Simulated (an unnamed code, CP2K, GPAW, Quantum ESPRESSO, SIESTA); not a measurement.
## CaZn2P2 (P-3m1, 5 atoms in the cell) computed with different codes at matched settings

Self-consistent single point.

```xyz
5
Lattice="4.0154 0.0000 0.0000 -2.0077 3.4775 0.0000 0.0000 0.0000 6.8129" Properties=species:S:1:pos:R:3 pbc="T T T"
Ca     0.0000     0.0000     0.0000
Zn     0.0000     2.3183     4.3145
Zn     2.0077     1.1592     2.4984
P      2.0077     1.1592     5.0160
P      0.0000     2.3183     1.7969
```

Shared settings, as the unnamed code writes them: kpoints.mp_grid.grid = 8 8 4; scf.occupations.method = fermi_dirac; scf.occupations.width = 0.0037 Ry. Potentials and cutoffs stand in the table.

| code | model | pressure (GPa) | largest force (eV/Å) | gap on the mesh (eV) | cutoff |
|---|---|---|---|---|---|
| SIESTA | GGA PBEsol, numerical atomic orbitals DZP, PseudoDojo PBEsol standard norm-conserving potentials (rewritten from UPF to PSML) | -0.06 | 0.484 | 1.207 | grid 350 Ry |
| Quantum ESPRESSO | PBEsol, PSlibrary PAW (PBE) pseudopotentials | -2.74 | 0.032 | 0.738 | 50 Ry |
| CP2K | PBEsol, GPW, DZVP-MOLOPT-SR-GTH basis, GTH-PBE potentials (GTH_POTENTIALS) | -0.85 | 0.070 | 0.731 | grid 600 Ry |
| unnamed code | PBEsol, default PAW files made with PBE | -1.99 | 0.039 | 0.745 | 30.9 Ry |
| GPAW | PBEsol, GPAW PAW datasets PBEsol (made by gpaw-setup) | -1.73 | 0.021 | 0.755 | 800 eV |

Size of the force on each atom (eV/Å): Sizes of forces hide their directions.

```json
[
 {"code": "SIESTA", "Ca1": "0.000", "Zn2": "0.484", "Zn3": "0.484", "P4": "0.361", "P5": "0.361"},
 {"code": "Quantum ESPRESSO", "Ca1": "0.000", "Zn2": "0.001", "Zn3": "0.001", "P4": "0.032", "P5": "0.032"},
 {"code": "CP2K", "Ca1": "0.000", "Zn2": "0.047", "Zn3": "0.047", "P4": "0.070", "P5": "0.070"},
 {"code": "unnamed code", "Ca1": "0.000", "Zn2": "0.001", "Zn3": "0.001", "P4": "0.039", "P5": "0.039"},
 {"code": "GPAW", "Ca1": "0.000", "Zn2": "0.015", "Zn3": "0.015", "P4": "0.021", "P5": "0.021"}
]
```

Gaps are read on the mesh.

The spread over the programs that give each value: pressure within 2.68 GPa; largest force within 0.463 eV/Å; gap on the mesh within 0.476 eV.

SIESTA and CP2K use small atom-centred bases, whose incompleteness enters pressures, forces and empty levels differently from a plane-wave cutoff. The unnamed code's pressure is given at a fixed set of plane waves, as the other plane-wave codes print theirs; with its correction for the finite basis it is -1.94 GPa. In the pressure, SIESTA (by 1.93) and CP2K (by 1.14) lie more than 1 GPa from the median of the plane-wave programs. In the gap, SIESTA (by 0.462) lies more than 0.12 eV from the median of the plane-wave programs. In the force vectors, SIESTA (by 0.484) lies more than 0.08 eV/Å from the median of the plane-wave programs.

The starting cell comes from a database of computed structures (which also holds hypothetical and non-ambient phases and stackings), without a prior relaxation at this level.

Left out of this page: FLEUR (with a known weakness of the program).

Keys are those of the unnamed code.
